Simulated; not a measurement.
**Sn: response to strain**

The reference is Sn in the diamond structure (space group Fd-3m, No. 227; a = 6.5402 Å; relaxed with 0.1 eV smearing). Axes: x, y, z lie along the cube axes.

Strains are applied to the cell and any free atomic positions relax.

Level of theory: PBEsol, PAW, cutoff 420 eV, spin-orbit coupling left out.

Candidates:
(a) tensor shear ε_xy = +1.14 %
(b) tensor shear ε_xy = +2.00 %
(c) tensor shear ε_xy = +0.29 %

Notes on the quantities. energy relative to the base: free energy F.

Q: Order them by energy relative to the base, lowest first.

A: (c) tensor shear ε_xy = +0.29 % (+0.1 meV/atom), (a) tensor shear ε_xy = +1.14 % (+1.5 meV/atom), (b) tensor shear ε_xy = +2.00 % (+4.7 meV/atom)

Whether these cells are dynamically stable was not tested.
